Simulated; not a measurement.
# Defect calculation: Al vacancy in fcc Al

These are PBE, PAW (plane waves to 420 eV) values and carry that method's errors. Details: 108-site cell; 4×4×4 shifted k-points; start: the Al site; finite-size errors of tenths of an eV; the relaxation kept the symmetry of the starting site.

Neighbours after relaxation, in Å: of the emptied site: Al 2.80, Al 2.80, Al 2.80, Al 2.80, Al 2.80, Al 2.80, Al 2.80, Al 2.80 (the shell may go on).

Formation energies E_f are those of the neutral cell. Chemical conditions: host crystal and elements as references (Δμ(Al) = 0.00 eV; only phases computed here count, gases as isolated molecules at 0 K). Reference phases: Al: fcc Al.

| charge | moment (μB) | point group | largest move off a lattice site (Å) | E_f, host crystal and elements as references (eV) |
|---|---|---|---|---|
| 0 | not spin-polarised | Oh | 0.06 | 0.58 |

Point groups are those of the whole cell at tolerances of 0.03 and 0.1 Å ("near" where only the looser one holds); none is given for unsettled states.

All states together cost roughly 7 core-minutes.
